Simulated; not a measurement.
SiO2: response to strain

Start from SiO₂ in the rutile structure (space group P4_2/mnm, No. 136; a = 4.1549 Å, c = 2.6615 Å). Axes: x, y, z lie along a, b, c of the conventional cell.

Strains are applied to the cell and any free atomic positions relax; under biaxial strain the out-of-plane vector relaxes too.

Calculations: plane-wave PAW DFT at the LDA level (unnamed code 420 eV), no SOC.

Candidates:
(a) biaxial strain −2.40 %, plane normal [001], relaxed out of plane
(b) biaxial strain −3.00 %, plane normal [001], relaxed out of plane
(c) biaxial strain −1.20 %, plane normal [001], relaxed out of plane
(d) biaxial strain −1.80 %, plane normal [001], relaxed out of plane
(e) biaxial strain −0.60 %, plane normal [001], relaxed out of plane

Q: Order them by out-of-plane strain, highest first.

A: (b) biaxial strain −3.00 %, plane normal [001], relaxed out of plane (+1.74 %), (a) biaxial strain −2.40 %, plane normal [001], relaxed out of plane (+1.36 %), (d) biaxial strain −1.80 %, plane normal [001], relaxed out of plane (+1.00 %), (c) biaxial strain −1.20 %, plane normal [001], relaxed out of plane (+0.65 %), (e) biaxial strain −0.60 %, plane normal [001], relaxed out of plane (+0.32 %)

No phonon test of stability was made.
